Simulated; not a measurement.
rock salt MgSe, (001) cell, strained to LaN (held in plane at the lattice of LaN): strain -3.58 and -3.58 % in plane, +2.30 % along the normal after relaxing.

```yaml
crystal:
  lattice:
    - [3.75491, 0.00000, 0.00000]
    - [0.00000, 3.75491, 0.00000]
    - [0.00000, 0.00000, 5.63442]
  atoms:
    - { symbol: Mg, position: [0.00000, 0.00000, 0.00000] }
    - { symbol: Se, position: [0.50000, 0.50000, 0.00000] }
    - { symbol: Mg, position: [0.50000, 0.50000, 0.50000] }
    - { symbol: Se, position: [0.00000, 0.00000, 0.50000] }
```

Levels used, each named beside its values: PBE (plane waves to 420 eV, PAW); r2SCAN (plane waves to 500 eV, PAW); PBE with spin-orbit coupling (plane waves to 420 eV, PAW); HSE06 (plane waves to 420 eV, PAW); HSE06 with spin-orbit coupling (plane waves to 420 eV, PAW). Geometries and values that name no level are of the first. Values not marked SOC have no spin–orbit coupling; PBE gaps are too small against experiment. Its k-point mesh 8×8×6, Fermi–Dirac width 0.01 eV. HSE06 ran on meshes of its own (5×5×4, 5×5×3); its edges and gaps are taken over the mesh and over extra points off it, mostly where PBE has its edges.

All levels ran on one geometry.

```
level       mesh  gap (eV)  valence edge over the mean potential (eV)  conduction edge (eV)
---------  -----  --------  -----------------------------------------  --------------------
PBE        8×8×6      1.62                                       3.17                  4.79
r2SCAN     8×8×6      2.29                                       2.91                  5.20
HSE06      5×5×4      2.46                                       2.61                  5.06
PBE+SOC    8×8×6      1.54                                       3.25                  4.79
HSE06+SOC  5×5×3      2.37                                       2.69                  5.06
```
